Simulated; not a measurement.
## PBE against PBEsol: PbTe, 7 layers

Start from PbTe in the rock salt structure (space group Fm-3m, No. 225; a = 6.569 Å). Axes: x, y, z lie along the cube axes.

(Cell as relaxed with PBE.)

Levels (PAW, earlier PAW set): PBE (420 eV, no SOC); PBEsol (420 eV, no SOC).

Each level relaxes its own structure.

```tsv
base	PBE	PBEsol
volume per atom	35.44 Å³	33.42 Å³
lattice parameter a	6.569 Å	6.442 Å
band gap	0.83 eV	0.65 eV
```

One thing is altered: a free-standing slab of 7 layers (14 atoms, 2 a layer) is cut normal to the z axis, with 15 Å of vacuum and the in-plane cell held at bulk.

| quantity | PBE | PBEsol |
|---|---|---|
| shift of the gap caused by the change | +0.06 eV | … |
| band gap | 0.90 eV | … |
| excess energy per area of both faces (slab less bulk energy over the cell's area: twice a surface energy) | 0.32 J/m² | … |
| gap character | direct at X | … |
| shortest interatomic distance | 3.084 Å | … |

Q: Predict the PBEsol column.

A: 
- shift of the gap caused by the change, PBEsol: +0.09 eV
- band gap, PBEsol: 0.74 eV
- excess energy per area of both faces (slab less bulk energy over the cell's area: twice a surface energy), PBEsol: 0.48 J/m²
- gap character, PBEsol: direct at X
- shortest interatomic distance, PBEsol: 3.043 Å

PBE's shift of the gap caused by the change lies 0.03 eV below PBEsol's; PBE's band gap lies 0.153 eV above PBEsol's; PBE's excess energy per area of both faces lies 0.152 J/m² below PBEsol's; PBE's shortest interatomic distance lies 0.041 Å above PBEsol's (1.3 %); the two agree on the gap character. Neither level is exact; PBEsol is the comparison here, not a measurement.

The excess energy carries the mismatch between the slab's and the bulk's meshes. Spin-orbit coupling, missing from the scalar runs, can matter with Pb and Te. No phonon test of stability was made. Labels are those of the standard path for the cell's own space group.
